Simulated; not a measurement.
Density of states of MgTi (P2_1/m, 12 atoms in the cell).

```
MgTi
1.0
    6.25745     0.00000     0.00000
    0.00000     4.82616     0.00000
   -1.54826     0.00000     7.98750
Mg Ti
6 6
Direct
  0.47197   0.25000   0.38714
  0.52803   0.75000   0.61286
  0.86527   0.75000   0.93831
  0.13473   0.25000   0.06169
  0.35712   0.75000   0.94286
  0.64288   0.25000   0.05714
  0.97451   0.25000   0.40120
  0.02549   0.75000   0.59880
  0.82791   0.25000   0.69657
  0.17209   0.75000   0.30343
  0.26792   0.25000   0.70212
  0.73208   0.75000   0.29788
```

Method of the run: PBEsol, default PAW files made with PBE (plane waves).

SCF settings: basis.ecutwfc = 420 eV; kpoints.mp_grid.grid = 3 4 3; hamiltonian.xc = pbesol; hamiltonian.pseudopotentials = {kind: paw} (the program's default PAW files); scf.occupations.method = cold; scf.occupations.width = 0.1 eV. Keys of the DOS step: output.dos.nscf_kmesh.grid = 5 6 5.

The starting cell comes from a database of computed structures (which also holds hypothetical and non-ambient phases and stackings), without a prior relaxation at this level. Its lattice was rescaled by a random factor within 2.5 % of one. Spin polarisation is off.

Total DOS (both spins), as means of the tabulated values in each energy bin; the zero is the program's Fermi level or highest filled level, and the curve is cut to this window:

| E (eV) | states/eV/cell |
|---|---|
| -7.75 | 0.00 |
| -7.25 | 0.00 |
| -6.75 | 0.00 |
| -6.25 | 0.59 |
| -5.75 | 1.40 |
| -5.25 | 1.60 |
| -4.75 | 2.54 |
| -4.25 | 2.57 |
| -3.75 | 2.91 |
| -3.25 | 3.64 |
| -2.75 | 4.18 |
| -2.25 | 5.91 |
| -1.75 | 8.35 |
| -1.25 | 10.8 |
| -0.75 | 14.5 |
| -0.25 | 12.9 |
| 0.25 | 15.4 |
| 0.75 | 10.6 |

The bins just below and just above zero hold 12.9 and 15.4 states/eV/cell, so the cell is metallic.

Keys are those of the program.
